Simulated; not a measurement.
Input and output of a self-consistent single point for BiB (C2/c, 4 atoms in the cell) (unnamed code).

Method of the run: PBEsol, default PAW files made with PBE (plane waves; the unnamed code).

```
BiB
1.0
    3.11252    -2.27458     0.00000
    3.11252     2.27458     0.00000
   -1.12973     0.00000     6.72217
B Bi
2 2
Direct
  0.00000   0.50000   0.00000
  0.50000   0.00000   0.50000
  0.58160   0.41840   0.25000
  0.41840   0.58160   0.75000
```

Reference input (self-consistent single point, DFT, PBEsol, plane waves, default PAW files made with PBE): kpoints.mp_grid.grid = 7 7 4; kpoints.mp_grid.shift = 0.5 0.5 0.5; hamiltonian.xc = pbesol; hamiltonian.pseudopotentials = {kind: paw} (the program's default PAW files); scf.occupations.method = fermi_dirac; scf.occupations.width = 0.1 eV. This run's input differs from it in these lines:

Unnamed-code input:
```diff
@@ -12,3 +12,3 @@
 kpoints:
-  mp_grid: { grid: [7, 7, 4], shift: [0.5, 0.5, 0.5] }
+  mp_grid: { grid: [10, 10, 6], shift: [0.5, 0.5, 0.5] }
 hamiltonian:
```

The program printed (abridged):

```
SCF iter   1: F=—  HF=-24783.488554 eV  |F-HF|=—  |Δ(HF+E_count)|=         —  Δρ=4.54e-3  dr2=2.56e-2  ethr=1.77e-3  ⟨swp⟩=5.9  Hψ=17395  notcnv=0
all-band conjugate gradients solve this SCF's bands
preconditioner: auto → Kerker (q_TF=auto, 2.320 Å⁻¹)
SCF iter   2: F=—  HF=-24783.481757 eV  |F-HF|=—  |Δ(HF+E_count)|=   6.80e-3  Δρ=2.50e-3  dr2=7.81e-3  ethr=7.11e-5  ⟨swp⟩=1.0  Hψ=4950  notcnv=0
SCF iter   3: F=—  HF=-24783.479653 eV  |F-HF|=—  |Δ(HF+E_count)|=   2.10e-3  Δρ=5.53e-4  dr2=4.65e-4  ethr=2.17e-5  ⟨swp⟩=2.3  Hψ=5355  notcnv=0
SCF iter   4: F=—  HF=-24783.479552 eV  |F-HF|=—  |Δ(HF+E_count)|=   1.01e-4  Δρ=1.94e-4  dr2=8.20e-5  ethr=1.29e-6  ⟨swp⟩=2.4  Hψ=6695  notcnv=0
SCF iter   5: F=—  HF=-24783.479543 eV  |F-HF|=—  |Δ(HF+E_count)|=   8.66e-6  Δρ=7.82e-5  dr2=6.85e-6  ethr=2.28e-7  ⟨swp⟩=2.4  Hψ=4885  notcnv=0
SCF iter   6: F=—  HF=-24783.479544 eV  |F-HF|=—  |Δ(HF+E_count)|=   1.14e-6  Δρ=1.75e-5  dr2=2.56e-7  ethr=1.90e-8  ⟨swp⟩=3.0  Hψ=6938  notcnv=0
SCF iter   7: F=-24783.479544 eV  HF=-24783.479544 eV  |F-HF|=1.05e-9  |Δ(HF+E_count)|=   1.23e-8  Δρ=3.74e-6  dr2=1.63e-8  ethr=2.78e-10  ⟨swp⟩=6.0  Hψ=16934  notcnv=0
SCF 1 converged in 7 iterations: F = -24783.479544 eV  dr2 = 1.63e-8
Free energy (F): -24783.479544 eV
Internal energy: -24783.403773 eV  (E = F + TS)
E sigma→0 (E₀):  -24783.441659 eV
Entropy (-TS):   -0.075772 eV (-18.943 meV/atom)
Fermi energy:    8.246603 eV
--- Forces (eV/Å), atoms counted from 1 ---
  atom   1  B      0.00000000     0.00000000     0.00000000
  atom   2  B      0.00000000    -0.00000000     0.00000000
  atom   3  Bi     0.00000000     0.09955010     0.00000000
  atom   4  Bi     0.00000000    -0.09955010     0.00000000
--- Stress (GPa, compression-positive) ---
       -7.872960       0.000000      -1.794233
        0.000000      -7.613186       0.000000
       -1.794233       0.000000      -6.591071
  P = ⅓ Tr σ = -7.3591 GPa (-73.591 kbar)
  The stress holds the Pulay correction. Without it, at fixed plane waves, as pw.x and ABINIT print it: P = -7.4102 GPa
```

The run converged in 7 iterations. Against the reference run the free energy drops by 2.3 meV/atom, the pressure stays near -7.36 GPa while the xx stress (positive for compression) goes from -8.31 to -7.87 GPa and the largest force goes from 0.142 to 0.100 eV/Å.

The starting cell was generated: these elements placed on a structure prototype, without a prior relaxation; it need not be a known phase or ordering of this composition. With a pressure of about -7 GPa the cell is away from its equilibrium volume at this level. The unnamed code's pressure includes its estimate of the finite-basis (Pulay) stress.
